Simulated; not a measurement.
Take SiC in the wurtzite structure (space group P6_3mc, No. 186; a = 3.076 Å, c = 5.048 Å) as the base. Axes: x lies along a and z along c of the hexagonal cell.

Computed with PBEsol, PAW, 420 eV (without spin-orbit coupling).

Base values:

| Quantity | Value |
|---|---|
| Valence-band top at Γ | 0.00, 0.00, -0.11 eV |

Perturbation: tensor shear ε_xz = +0.67 % (engineering shear γ = 0.0134), atoms relaxed at fixed cell.

Q: How does this affect the valence-band top at Γ?

A: The valence-band top at Γ (three highest levels, from the VBM) becomes 0.00, -0.02, -0.15 eV (base: 0.00, 0.00, -0.11 eV).

Q: What happens to the stress?

A: The stress (xx, yy, zz, yz, xz, xy; compression positive) comes out as (-0.02, 0.01, 0.01, 0.00, -2.01, 0.00) GPa.

The levels and masses belong to the bands next to the band gap. The cells carry an imposed strain or load. No phonon test of stability was made.
